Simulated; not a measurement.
```
LiTaO3
1.0
    5.13396     0.00000     0.00000
    2.56698     4.83802     0.00000
    2.56698    -1.36200     4.23239
Li Ta O
2 2 6
Direct
  0.43356   0.84966   0.28322
  0.43356   0.34966   0.78322
  0.00109   0.99837   0.99946
  0.00109   0.49837   0.49946
  0.51896   0.70551   0.61431
  0.16122   0.70551   0.22447
  0.90880   0.70551   0.86673
  0.16122   0.20551   0.11431
  0.90880   0.20551   0.72447
  0.51896   0.20551   0.36673
```

Space group of this cell: R3c. The cell is taken as given; by PBEsol its mean pressure is -1.2 GPa.

Calculation: PBEsol (plane waves, PAW).

The current runs along the normal of the first two printed vectors; no spin-orbit coupling. Scaled by the factor s: both lengths across the current (ions clamped). Meshes 8×8×8 and 8×6 across the current in all rows.

```
s     mean pressure (GPa)  band gap (eV)
----  -------------------  -------------
0.98                  8.8              ?
1.00                 -1.2           3.83
1.02                 -9.4           3.63
```

Problem. Take the slope of the band gap against ln s from the two given rows, extrapolate to s = 0.98, and say what the run there gives.

Solution. Slope = (3.63 − 3.83) / ln 1.02 = -10.1 eV. The line gives 3.83 + (-10.1) × ln 0.98 = 4.03 eV. The run gives 3.99 eV, slightly under the line.
